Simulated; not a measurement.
# Pd, response to strain

Base system: Pd in the fcc (Cu type) structure (space group Fm-3m, No. 225; relaxed with 0.1 eV smearing).

```xyz
1
Lattice="0.0000 1.9727 1.9727 1.9727 0.0000 1.9727 1.9727 1.9727 0.0000" Properties=species:S:1:pos:R:3 pbc="T T T"
Pd     0.0000     0.0000     0.0000
```

Cartesian axes are those of the cell as printed.

Strains are applied to the cell and any free atomic positions relax; under biaxial strain the out-of-plane vector relaxes too.

Computed with an electronic-structure code, PBE, PAW, cutoff 420 eV, scalar-relativistic without spin-orbit coupling.

```json
[
 {"biaxial strain, plane normal [111], relaxed out of plane (%)": "-2.5", "out-of-plane strain (%)": "2.31"},
 {"biaxial strain, plane normal [111], relaxed out of plane (%)": "-2.08", "out-of-plane strain (%)": "?"},
 {"biaxial strain, plane normal [111], relaxed out of plane (%)": "-1.67", "out-of-plane strain (%)": "1.53"},
 {"biaxial strain, plane normal [111], relaxed out of plane (%)": "-1.25", "out-of-plane strain (%)": "1.14"},
 {"biaxial strain, plane normal [111], relaxed out of plane (%)": "-0.83", "out-of-plane strain (%)": "0.75"},
 {"biaxial strain, plane normal [111], relaxed out of plane (%)": "-0.42", "out-of-plane strain (%)": "0.38"},
 {"biaxial strain, plane normal [111], relaxed out of plane (%)": "0", "out-of-plane strain (%)": "0.00"}
]
```

Q: Fit ε⊥ = −νε + γε² (strains in %) to the rows shown and predict the withheld row.

A: Least squares on the printed values gives ν = 0.90 (the biaxial Poisson response) and γ = 0.010 (largest residual 0.00 %); this predicts 1.91 %, and the run gives 1.92 %, in agreement.

Whether these cells are dynamically stable was not tested. All final runs are without spin polarisation.
